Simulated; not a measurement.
## How a calculation on a (001) slab of Ru (cut from a parent of space group no. 194; 4 atoms in the cell) responds to its settings

```
Ru
1.0
    2.64042     0.00000     0.00000
   -1.32021     2.28667     0.00000
    0.00000     0.00000    22.48190
Ru
4
Direct
  0.00000   0.00000   0.64416
  0.00000   0.00000   0.45195
  0.33333   0.66667   0.35584
  0.66667   0.33333   0.54805
```

Base run A: the program with LDA (PW92), default PAW files made with PBE, self-consistent single point.

Its settings: kpoints.mp_grid.grid = 14 14 1; hamiltonian.xc = lda; hamiltonian.pseudopotentials = {kind: paw} (the program's default PAW files); scf.occupations.method = gaussian; scf.occupations.width = 0.136 eV.

The starting cell was generated: these elements placed on a structure prototype, without a prior relaxation; it need not be a known phase or ordering of this composition. The slab is cut from that crystal, and its faces are unrelaxed. Its layers are stacked as in double hcp (ABAC), not as in the hcp ground state of Ru (ABAB). Its lattice was rescaled in the plane by a random factor within 2.5 % of one. Spin polarisation is off. The two faces of this cut differ, and no dipole correction was used. In the base run, forces exceed 1 eV/Å.

Absolute energies have different zeros for different potentials, functionals, Hubbard and dispersion terms and are not compared across them.

```json
[
 {"run": "A", "change": "base", "largest force (eV/Å)": "1.086"},
 {"run": "B", "change": "hamiltonian.xc: lda → pbe [PBE]", "largest force (eV/Å)": "0.830"},
 {"run": "C", "change": "hamiltonian.xc: lda → pbesol [PBEsol]", "largest force (eV/Å)": "0.847"},
 {"run": "D", "change": "hamiltonian.xc: lda → rpbe [RPBE]", "largest force (eV/Å)": "0.827"},
 {"run": "E", "change": "hamiltonian.xc: lda → revpbe [revPBE]", "largest force (eV/Å)": "0.827"},
 {"run": "F", "change": "hamiltonian.xc: lda → blyp [BLYP]", "largest force (eV/Å)": "0.804"},
 {"run": "G", "change": "hamiltonian.xc: lda → r2scan [r2SCAN]", "largest force (eV/Å)": "0.885"}
]
```

The largest force sits on the top layer (the first atom) in runs A and C, and on the layer below it (the fourth atom) in the others, so the column doesn't follow one atom.

Run B against A: The largest force goes from 1.086 to 0.830 eV/Å, while that on the top layer falls from 1.086 to 0.403 eV/Å.

Run G against A: The largest force goes from 1.086 to 0.885 eV/Å, while that on the top layer falls from 1.086 to 0.719 eV/Å.

Keys are those of the program.
